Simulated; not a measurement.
BeTe under load (space group F-43m), the program with PBEsol with spin-orbit coupling, rigid bands. Condition of this run: hydrostatic pressure 10 GPa (the target of the relaxation). Band gap 1.18 eV, N_c = 1.99e19 cm⁻³ and N_v = 1.03e19 cm⁻³ at 300 K, conductivity masses of 0.331 mₑ (electrons) and 0.329 mₑ (holes). Take k_BT = 0.02585 eV.

**Question.** A film of it is 5 nm thick. Estimate the confinement energies in an infinite well.

**Answer.** ħ²π²/(2m t²) = 0.376 eV·nm²/(m/mₑ × t²) gives 45.4 meV for electrons and 45.7 meV for holes, so the gap would widen to about 1.27 eV. Finite barriers and nonparabolic bands lower this, and with several valleys or bands the heaviest mass along the normal sets the lowest level, not this average.

**Question.** What built-in voltage has an abrupt junction with N_A = 1e16 and N_D = 1e17 cm⁻³, all dopants ionised?

**Answer.** V_bi = E_g/e − (k_BT/e) ln(N_c N_v/(N_A N_D)) = 1.18 − 0.02585 × 12.23 = 0.86 V, for the computed gap.

**Question.** Find the intrinsic carrier density and the intrinsic Fermi level.

**Answer.** n_i = √(N_c N_v) exp(−E_g/2k_BT) = 1.43e19 × exp(−22.82) = 1.8e9 cm⁻³. The level lies (k_BT/2) ln(N_v/N_c) = -9 meV from mid-gap (positive towards the conduction band). Each 0.1 eV added to the gap lowers n_i by a factor of 6.9.

Rigid bands with the computed gap; masses take one relaxation time for all states.
